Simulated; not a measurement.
Consider this model of amorphous zirconia (Zr40O80).

```xyz
120
Lattice="11.5358 0.0013 -0.0314 0.0013 11.1739 0.0082 -0.0314 0.0082 11.4738" Properties=species:S:1:pos:R:3 pbc="T T T"
Zr    11.0779     9.2421     8.0721
Zr     9.4829     6.0662     5.8063
Zr     5.0393     0.1358     0.2543
Zr     4.2793     9.2373     3.3751
Zr     5.3307     4.5438    11.0123
Zr     0.7975     9.9166     1.3656
Zr    11.4296     2.6157     6.1142
Zr     6.9502    11.0151     3.0056
Zr     6.7925     4.0348     7.2567
Zr    10.1812    10.5584     4.7681
Zr     2.0026     1.4194     4.0006
Zr     8.6714     4.8990     1.2681
Zr     5.9074     7.7090     0.8253
Zr    11.2692     7.0391    10.7993
Zr     7.5547     1.9079    10.9153
Zr     3.0277     7.5760     9.9239
Zr     4.4269     7.4555     6.6895
Zr     2.3330    10.3026     6.4551
Zr     8.4119     0.9029     7.3789
Zr     1.1334     8.1290     4.4664
Zr     1.9695     3.9071     9.3055
Zr     5.5810     9.7680     8.8504
Zr     3.0339     3.8674     6.1314
Zr     1.0378     6.3058     7.3856
Zr     5.0591     1.8868     8.6646
Zr     8.6378     9.8853    10.5828
Zr     6.9345     6.8611     8.7208
Zr     2.1584    11.0523     9.9344
Zr    10.7709     1.4345    10.1335
Zr    10.5720     1.4018     2.1415
Zr     2.8953     5.8927     1.4790
Zr     5.0387     0.7988     5.6353
Zr     4.9555     3.2332     3.2036
Zr     8.3772     2.9556     4.1803
Zr     6.6013     5.9532     3.9658
Zr     0.3032     5.0043     3.4617
Zr     9.3668     8.0713     2.4547
Zr     9.9143     4.4468     9.1943
Zr     7.4767     8.7669     5.5879
Zr     1.9749     2.4407     0.7938
O      5.8292    10.2721     4.6444
O      6.7910     0.8671     1.2207
O     10.0899     8.5563     9.7904
O      4.8865     4.7851     4.4348
O      3.0158     3.8850    11.0463
O      8.3486     8.7923     0.7428
O      6.6456     6.2928    10.7432
O      8.1070    10.6963     5.9895
O      6.2545     1.6914     3.9871
O      4.2549     0.0767     9.5968
O      2.1325     9.1867     2.7259
O      6.1934     0.3126     7.5840
O      3.3027     3.0179     8.0719
O      1.3064     1.9666     9.8896
O      5.1810     9.2555    11.1279
O      5.8108     5.8973     7.1515
O      8.4501     9.6069     3.7053
O      1.4205     4.3518     1.8388
O      1.1806     4.1528     7.2008
O      2.9361     5.9425     6.2625
O      7.0852     4.0408     3.0389
O      0.2453     5.0149     9.7802
O      1.5480     1.5282     6.0816
O      0.0341     6.3166     5.1962
O      4.3125     7.3936     2.2244
O      1.0341    10.6194     8.1857
O     10.8437     8.5383     3.7755
O      7.4021     6.4521     2.0070
O      5.7099     7.5602     4.8609
O      9.2587     0.6049    -0.0151
O      3.7343     0.4231     7.1444
O      0.3116    10.9475    11.0073
O      7.3156     2.2392     8.7805
O      3.2281     8.6203     5.2394
O     10.5217     5.8679     7.5677
O      3.7953     2.4064     4.8386
O      4.2034     6.4674    11.3101
O     10.1101     5.9966     2.4713
O     11.3685     1.7717     3.9867
O      8.8108     1.0218     3.5079
O      1.7070     6.7310     0.0377
O      4.6429    10.9047     2.2206
O      5.3784     2.1264    10.7932
O      1.4794     3.7021     4.6511
O      8.4221     7.1766     4.3449
O      8.0606     2.5591     6.2256
O     10.1583     4.0657     4.9825
O      4.9756     7.5435     8.9382
O      9.6693     5.7087    11.0885
O      4.6237     4.5516     1.6115
O     10.5728     2.7218     8.2243
O      9.5146     3.3177     2.3063
O      3.0374     0.7865     0.1627
O      5.5199     4.0626     9.0814
O      9.6804    11.1120     8.8776
O      8.1017     5.0760     8.4877
O      7.6946     4.9238     5.4254
O      6.2299     9.0471     2.3582
O     10.5898    10.5433     2.2877
O      1.6899     6.4970     3.1856
O      0.7629     7.6631     9.0607
O     10.2359     0.9425     6.2053
O      2.6000     5.8925     8.8377
O     11.4528     2.3246     0.5156
O      3.1747     2.3834     2.4647
O      6.8878    11.0878    10.2502
O      2.2804     9.2984    10.8773
O      0.7797    10.3250     4.9918
O      5.9852     8.8482     7.0326
O      1.1822     0.7725     2.1160
O      3.3374    11.0958     4.6314
O      5.3855     2.7058     6.7070
O     11.1060     8.2495     0.9734
O      7.3849     8.7808     9.3116
O      7.1912     3.8034     0.2730
O     10.0754     9.2065     6.3645
O      1.0337     8.2726     6.6280
O      3.3562     8.9709     7.9899
O      8.2053     7.3223     6.9290
O      9.3512     2.9582    10.4854
```

Calculation: PBE, scalar-relativistic without spin-orbit coupling (plane waves to 420 eV, PAW).

The cell was made by melting and quenching with the CHGNet potential and then relaxed with DFT. O atoms were pushed apart under 1.9 Å during the dynamics, to hinder bonds among them. The hot cell started wider than the set density and was brought back towards it in steps. It is the lowest in DFT energy of 4 quenches. It is a model cell: composition and starting density were chosen by hand, and all elements were melted together. No dispersion term was used. Its density started from a set value of 5.53 and ended at 5.53 g/cm³. Cooling (nominally 120 K/ps over its main leg) ran many orders faster than in experiment, which tends to leave more defects and strain. A cell of this size samples the disorder only roughly. The volume was held where the preparation left it and the shape relaxed, at a PBE pressure of -3.9 GPa (tension). Stress components on the final sampling reach 3.9 GPa.

Neighbours within Zr-Zr 3.41 Å, Zr-O 2.88 Å, O-O 1.58 Å count as bonded. Two cations that share two anions don't count as bonded, nor two that share one unless they lie closer than Zr-Zr 3.32 Å.

Give the coordination numbers, mean bond lengths and angles.


The mean coordination of Zr by anions is 6.95 (13 with 6, 17 with 7, 9 with 8, 1 with 9), the mean coordination of O is 3.48 (42 with 3, 38 with 4) and the mean Zr-O bond is 2.216 Å (spread 0.166 Å, 278 counted). The bond angle at Zr is mean 101.1°, spread 29.8° and the bond angle at O comes out as mean 111.8°, spread 16.7°.

List the pairs of like atoms that count as bonded by the rules above.

There are none by these rules.
